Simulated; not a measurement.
BAs (I-4m2), PBE with spin-orbit coupling, rigid bands: Condition of this run: uniaxial stress along [001] of -22.4 GPa (compression positive) (the target of the relaxation). band gap 0.44 eV, N_c = 2.38e19 cm⁻³ and N_v = 3.92e18 cm⁻³ at 300 K, conductivity masses along x (a = (0.00, 2.35, 2.60) Å; b = (2.35, 0.00, 2.60) Å; c = (2.35, 2.35, 0.00) Å) of 0.371 mₑ (electrons) and 0.287 mₑ (holes). Take k_BT = 0.02585 eV.

**Question.** What built-in voltage has an abrupt junction with N_A = 1e16 and N_D = 1e17 cm⁻³, all dopants ionised?

**Answer.** V_bi = E_g/e − (k_BT/e) ln(N_c N_v/(N_A N_D)) = 0.44 − 0.02585 × 11.44 = 0.14 V. It follows the computed gap one for one.

**Question.** What thermal injection velocity √(2k_BT/πm) limits a ballistic channel along the direction named?

**Answer.** 8.83e6 cm/s for electrons and 1.00e7 cm/s for holes, a ratio of √(m_h/m_e) = 0.880, for dilute carriers.

**Question.** Find the intrinsic carrier density and the intrinsic Fermi level.

**Answer.** n_i = √(N_c N_v) exp(−E_g/2k_BT) = 9.66e18 × exp(−8.51) = 1.9e15 cm⁻³. The level lies (k_BT/2) ln(N_v/N_c) = -23 meV from mid-gap (positive towards the conduction band). Each 0.1 eV added to the gap lowers n_i by a factor of 6.9.

Rigid, parabolic bands with the computed gap; masses take one relaxation time for all states. Geometry: cell and atoms relaxed with PBEsol.
